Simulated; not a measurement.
**Co-slab (√7×√7) on GaN(0001), H below, bare-slab (2×2), started at antiparallel, shifted by (2/3,1/3) (layers strained to one cell; started ferromagnetic); the local minimum reached from a spacing of 2.2 Å, and another start can end elsewhere**

Method: PBE+D3(BJ) (plane waves to 420 eV, PAW). Scalar-relativistic, without spin–orbit coupling. Its k-point mesh 6×6×1, Fermi–Dirac width 0.05 eV. A dipole correction is on.

- gap between facing atomic planes: 2.25 Å
- step of the vacuum level across the stack (top less bottom): +3.15 eV
- in-plane strain of Co-slab against the same thin slab relaxed alone: -1.1 %
- interaction energy of the frozen layers: -261.6 meV/Å²
- interaction energy without the D3 term at this geometry: -201.2 meV/Å²
- work functions of the lower and upper faces: 1.95 and 5.10 eV

```yaml
crystal:
  lattice:
    - [6.40087, 0.00000, 0.00000]
    - [-3.20044, 5.54332, 0.00000]
    - [0.00000, 0.00000, 33.21600]
  atoms:
    - { symbol: N, position: [0.16692, 0.33357, 0.30096] }
    - { symbol: N, position: [0.16665, 0.83308, 0.30096] }
    - { symbol: N, position: [0.66667, 0.33333, 0.30088] }
    - { symbol: N, position: [0.66643, 0.83335, 0.30096] }
    - { symbol: Ga, position: [0.33332, 0.16650, 0.32146] }
    - { symbol: Ga, position: [0.33333, 0.66667, 0.32171] }
    - { symbol: Ga, position: [0.83350, 0.16682, 0.32146] }
    - { symbol: Ga, position: [0.83318, 0.66668, 0.32146] }
    - { symbol: N, position: [0.33334, 0.16621, 0.37866] }
    - { symbol: N, position: [0.33333, 0.66667, 0.37894] }
    - { symbol: N, position: [0.83379, 0.16713, 0.37866] }
    - { symbol: N, position: [0.83287, 0.66666, 0.37866] }
    - { symbol: Ga, position: [0.16690, 0.33261, 0.40083] }
    - { symbol: Ga, position: [0.16571, 0.83310, 0.40083] }
    - { symbol: Ga, position: [0.66667, 0.33333, 0.40069] }
    - { symbol: Ga, position: [0.66739, 0.83429, 0.40083] }
    - { symbol: N, position: [0.16680, 0.33242, 0.45815] }
    - { symbol: N, position: [0.16562, 0.83320, 0.45815] }
    - { symbol: N, position: [0.66667, 0.33333, 0.45801] }
    - { symbol: N, position: [0.66758, 0.83438, 0.45815] }
    - { symbol: Ga, position: [0.33378, 0.16636, 0.48153] }
    - { symbol: Ga, position: [0.33333, 0.66667, 0.48096] }
    - { symbol: Ga, position: [0.83364, 0.16742, 0.48153] }
    - { symbol: Ga, position: [0.83258, 0.66622, 0.48153] }
    - { symbol: H, position: [0.16737, 0.33434, 0.27004] }
    - { symbol: H, position: [0.16697, 0.83263, 0.27004] }
    - { symbol: H, position: [0.66667, 0.33333, 0.26996] }
    - { symbol: H, position: [0.66566, 0.83303, 0.27004] }
    - { symbol: Co, position: [0.04961, 0.80962, 0.54931], spin: 1.7 }
    - { symbol: Co, position: [0.19038, 0.23999, 0.54931], spin: 1.7 }
    - { symbol: Co, position: [0.33333, 0.66667, 0.55222], spin: 1.7 }
    - { symbol: Co, position: [0.47649, 0.09431, 0.54933], spin: 1.7 }
    - { symbol: Co, position: [0.61782, 0.52351, 0.54933], spin: 1.7 }
    - { symbol: Co, position: [0.76001, 0.95039, 0.54931], spin: 1.7 }
    - { symbol: Co, position: [0.90569, 0.38218, 0.54933], spin: 1.7 }
    - { symbol: Co, position: [0.00000, 0.00000, 0.60860], spin: 1.7 }
    - { symbol: Co, position: [0.14148, 0.42788, 0.61007], spin: 1.7 }
    - { symbol: Co, position: [0.28639, 0.85852, 0.61007], spin: 1.7 }
    - { symbol: Co, position: [0.42807, 0.28574, 0.60896], spin: 1.7 }
    - { symbol: Co, position: [0.57212, 0.71361, 0.61007], spin: 1.7 }
    - { symbol: Co, position: [0.71426, 0.14233, 0.60896], spin: 1.7 }
    - { symbol: Co, position: [0.85767, 0.57193, 0.60896], spin: 1.7 }
    - { symbol: Co, position: [0.04762, 0.80952, 0.67154], spin: 1.7 }
    - { symbol: Co, position: [0.19048, 0.23810, 0.67154], spin: 1.7 }
    - { symbol: Co, position: [0.33333, 0.66667, 0.67185], spin: 1.7 }
    - { symbol: Co, position: [0.47619, 0.09524, 0.67163], spin: 1.7 }
    - { symbol: Co, position: [0.61905, 0.52381, 0.67163], spin: 1.7 }
    - { symbol: Co, position: [0.76190, 0.95238, 0.67154], spin: 1.7 }
    - { symbol: Co, position: [0.90476, 0.38095, 0.67163], spin: 1.7 }
    - { symbol: Co, position: [0.00000, 0.00000, 0.73111], spin: 1.7 }
    - { symbol: Co, position: [0.14286, 0.42857, 0.73119], spin: 1.7 }
    - { symbol: Co, position: [0.28571, 0.85714, 0.73119], spin: 1.7 }
    - { symbol: Co, position: [0.42857, 0.28571, 0.73114], spin: 1.7 }
    - { symbol: Co, position: [0.57143, 0.71429, 0.73119], spin: 1.7 }
    - { symbol: Co, position: [0.71429, 0.14286, 0.73114], spin: 1.7 }
    - { symbol: Co, position: [0.85714, 0.57143, 0.73114], spin: 1.7 }
```
